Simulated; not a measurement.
**Pressure series in CsPbCl3**

Base system: CsPbCl₃ in the cubic perovskite structure (space group Pm-3m, No. 221; a = 5.619 Å).

Cell and atoms are relaxed at each pressure.

Calculations: plane-wave PAW DFT at the PBEsol level (unnamed code 420 eV), no SOC.

Notes on the quantities. enthalpy: H = E + PV relative to the base's energy.

```tsv
variant	shortest interatomic distance	enthalpy
base	2.809 Å	–
pressure −2 GPa	2.906 Å	-0.46 eV/atom
pressure −1 GPa	2.851 Å	-0.23 eV/atom
pressure 1.8 GPa	2.752 Å	+0.39 eV/atom
pressure 4.2 GPa	2.694 Å	+0.87 eV/atom
pressure 9 GPa	2.614 Å	+1.76 eV/atom
pressure 18 GPa	2.514 Å	+3.27 eV/atom
pressure 30 GPa	2.427 Å	+5.07 eV/atom
pressure 45 GPa	…	+7.11 eV/atom
pressure 60 GPa	2.292 Å	+8.98 eV/atom
```

### Question
Fill in the withheld entries from the trend.

### Answer

- pressure 45 GPa, shortest interatomic distance: 2.351 Å

The mesh was chosen for an insulator and is coarse for the gapless case. Load acts through the strain it causes; cell and atoms are relaxed under it. Stability against distortions was not tested. Competing high-pressure phases were not computed. The final runs are not spin-polarised. Many cubic perovskites are stable only at high temperature; tilts and polar distortions were not tested. This is not the structure that CsPbCl3 has at room temperature and ambient pressure.
